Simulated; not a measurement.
1T (CdI2-type) FeI₂ was calculated with PBEsol (PAW).

Settings: plane-wave cutoff 520 eV, 18×18×8 k mesh (along the axes of the cell as run), Fermi–Dirac smearing 0.05 eV, spin-polarised with parallel moments, scalar-relativistic PAW data made under PBE.

Cell (measured lattice):

```xyz
3
Lattice="4.0300 0.0000 0.0000 -2.0150 3.4901 0.0000 0.0000 0.0000 6.7500" Properties=species:S:1:pos:R:3 pbc="T T T"
Fe     0.0000     0.0000     0.0000
I      0.0000     2.3267     1.5559
I      2.0150     1.1634     5.1941
```
Starting moments (μB, in the order of the record's atoms Fe I I): 4.0 0.0 0.0.

Question: Give the computed magnetic moment (largest site, within a sphere).

Answer: 
magnetic moment (largest site, within a sphere): 3.42 μB

Note: the magnetic order was assumed, not searched for or taken from measurement; the atoms were relaxed with PBEsol, with the cell held at the measured lattice (pressure -1.3 GPa); functionals without U or exact exchange can leave correlated insulators metallic, so the missing gap need not be real.

Moments are spin moments.

Spin–orbit coupling is not included.

Static lattice: no zero-point or thermal effects.
